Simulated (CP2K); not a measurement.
Worked example: self-consistent single point of P (Cm, 4 atoms in the cell) in CP2K

Method: PBE, GPW, DZVP-MOLOPT-SR-GTH basis, GTH-PBE potentials (GTH_POTENTIALS) (CP2K).

Input as run:

```
&GLOBAL
  PROJECT p
  RUN_TYPE ENERGY_FORCE
  PRINT_LEVEL LOW
&END GLOBAL
&FORCE_EVAL
  METHOD Quickstep
  STRESS_TENSOR ANALYTICAL
  &DFT
    BASIS_SET_FILE_NAME BASIS_MOLOPT
    POTENTIAL_FILE_NAME GTH_POTENTIALS
    &QS
      METHOD GPW
      EPS_DEFAULT 1E-10
    &END QS
    &MGRID
      CUTOFF 400
      REL_CUTOFF 50
      NGRIDS 5
    &END MGRID
    &SCF
      SCF_GUESS ATOMIC
      EPS_SCF 1E-6
      MAX_SCF 100
      ADDED_MOS 5
      &DIAGONALIZATION
        ALGORITHM STANDARD
      &END DIAGONALIZATION
      &MIXING
        METHOD BROYDEN_MIXING
        ALPHA 0.3
        NBUFFER 8
      &END MIXING
      &SMEAR ON
        METHOD FERMI_DIRAC
        ELECTRONIC_TEMPERATURE [K] 580.23
      &END SMEAR
    &END SCF
    &KPOINTS
      SCHEME MONKHORST-PACK 4 4 3
      GAMMA_CENTERED T
    &END KPOINTS
    &XC
      &XC_FUNCTIONAL PBE
      &END XC_FUNCTIONAL
    &END XC
    &PRINT
      &MO
        EIGENVALUES T
        OCCUPATION_NUMBERS T
        NDIGITS 8
        FILENAME mo
        &EACH
          QS_SCF 0
        &END EACH
        ADD_LAST NUMERIC
      &END MO
      &MULLIKEN OFF
      &END MULLIKEN
    &END PRINT
  &END DFT
  &SUBSYS
    &CELL
      A 5.46767000 0.00000000 0.00000000
      B -4.47576500 3.14053200 0.00000000
      C 0.00000000 0.00000000 4.35810000
      PERIODIC XYZ
    &END CELL
    &COORD
      SCALED
      P        0.10170000     0.89830000     0.93087300
      P        0.39830000     0.60170000     0.41940000
      P        0.60170000     0.39830000     0.58060000
      P        0.89830000     0.10170000     0.08060000
    &END COORD
    &KIND P
      BASIS_SET DZVP-MOLOPT-SR-GTH-q5
      POTENTIAL GTH-PBE-q5
    &END KIND
  &END SUBSYS
  &PRINT
    &FORCES ON
    &END FORCES
    &STRESS_TENSOR ON
    &END STRESS_TENSOR
  &END PRINT
&END FORCE_EVAL
```

Output, abridged:

```
 GLOBAL| Method name                                                        CP2K
 GLOBAL| Project name                                                          p
 GLOBAL| Run type                                                   ENERGY_FORCE

 TOTAL NUMBERS AND MAXIMUM NUMBERS

  Total number of            - Atomic kinds:                                   1
                             - Atoms:                                          4
                             - Shell sets:                                     4
                             - Shells:                                        20
                             - Primitive Cartesian functions:                 16
                             - Cartesian basis functions:                     56
                             - Spherical basis functions:                     52

  Maximum angular momentum of- Orbital basis functions:                        2
                             - Local part of the GTH pseudopotential:          0
                             - Non-local part of the GTH pseudopotential:      2

 SCF PARAMETERS         Density guess:                                    ATOMIC
                        max_scf:                                             100
                        max_diis:                                              4
                        eps_scf:                                        1.00E-06
                        eps_diis:                                       1.00E-01
                        eps_eigval:                                     1.00E-05
                        level_shift [a.u.]:                             0.000000
                        added MOs                                         5    0
                        Mixing method:                            BROYDEN_MIXING
                                                charge density mixing in g-space
                        Smear method:                                FERMI_DIRAC
                        Electronic temperature [K]:                        580.2
                        Electronic temperature [a.u.]:                  1.84E-03
                        Accuracy threshold:                             1.00E-10
                        No outer SCF

 Extrapolation method: initial_guess

 Number of electrons:                                                         20
 Number of occupied orbitals:                                                 10
 Number of molecular orbitals:                                                15

 Number of orbital functions:                                                 52
 Number of independent orbital functions:                                     52

 SCF WAVEFUNCTION OPTIMIZATION

  Step     Update method      Time    Convergence         Total energy    Change
     1 NoMix/Diag. 0.30E+00      -     0.54559651       -26.6869300058 -2.67E+01
     2 Broy./Diag. 0.30E+00      -     0.00712389       -26.2545188241  4.32E-01
     3 Broy./Diag. 0.30E+00      -     0.01494051       -26.3196680024 -6.51E-02
     4 Broy./Diag. 0.30E+00      -     0.00168659       -26.3662553267 -4.66E-02
     5 Broy./Diag. 0.30E+00      -     0.00053769       -26.3594577617  6.80E-03
     6 Broy./Diag. 0.30E+00      -     0.00052441       -26.3523711515  7.09E-03
     7 Broy./Diag. 0.30E+00      -     0.00003321       -26.3505666202  1.80E-03
     8 Broy./Diag. 0.30E+00      -     0.00002514       -26.3506518110 -8.52E-05
     9 Broy./Diag. 0.30E+00      -     0.00001005       -26.3507897233 -1.38E-04
    10 Broy./Diag. 0.30E+00      -     0.00000124       -26.3508287288 -3.90E-05
    11 Broy./Diag. 0.30E+00      -     0.00000115       -26.3508353557 -6.63E-06
    12 Broy./Diag. 0.30E+00      -     0.00000017       -26.3508352814  7.43E-08

  *** SCF run converged in    12 steps ***

  Electronic density on regular grids:        -19.9999999999        0.0000000001
  Core density on regular grids:               19.9999999972       -0.0000000028
  Total charge density on r-space grids:       -0.0000000028
  Total charge density g-space grids:          -0.0000000028

  Overlap energy of the core charge distribution:               0.00000000016513
  Self energy of the core charge distribution:                -65.60343994741353
  Core Hamiltonian energy:                                     14.27003705153012
  Hartree energy:                                              31.74064082521485
  Exchange-correlation energy:                                 -6.75801769950009
  Electronic entropic energy:                                  -0.00005551150077
  Fermi energy:                                                 0.24700058261807

  Total energy:                                               -26.35083528142999
  Total energy (extrapolated to T->0):                        -26.35080752567960

 ENERGY| Total FORCE_EVAL ( QS ) energy [hartree]            -26.350835022123459

 FORCES| Atomic forces [hartree/bohr]
 FORCES|   Atom     x               y               z               |f|
 FORCES|      1  5.87217508E-03 -1.85465424E-03 -1.08051234E-02   1.24367550E-02
 FORCES|      2 -6.30882765E-03  1.99258565E-03  3.55160647E-03   7.50903538E-03
 FORCES|      3  6.25667847E-03 -1.97612302E-03  8.14716335E-03   1.04607532E-02
 FORCES|      4 -5.82002305E-03  1.83819072E-03 -8.93743332E-04   6.16849986E-03
 FORCES| Sum     2.85752588E-09 -9.02516714E-10 -9.69271857E-08
 FORCES| Total atomic force                                       9.69734980E-08

 STRESS| Analytical stress tensor [bar]
 STRESS|                        x                   y                   z
 STRESS|      x        4.69436674047E+04  -2.62287995159E+02  -5.60980490493E+03
 STRESS|      y       -2.62287995159E+02   4.61959925881E+04   1.77183154371E+03
 STRESS|      z       -5.60980490493E+03   1.77183154371E+03   1.12057526809E+04
 STRESS| 1/3 Trace                                             3.47818042246E+04
```

The run converged in 12 iterations.

The starting cell has typed, rounded lattice constants, without a prior relaxation at this level. Its lattice was rescaled by up to half a per cent. One atom was moved a little off its site on purpose. Values carry the incompleteness of an atom-centred basis. With a pressure of about 3 GPa the cell is away from its equilibrium volume at this level.
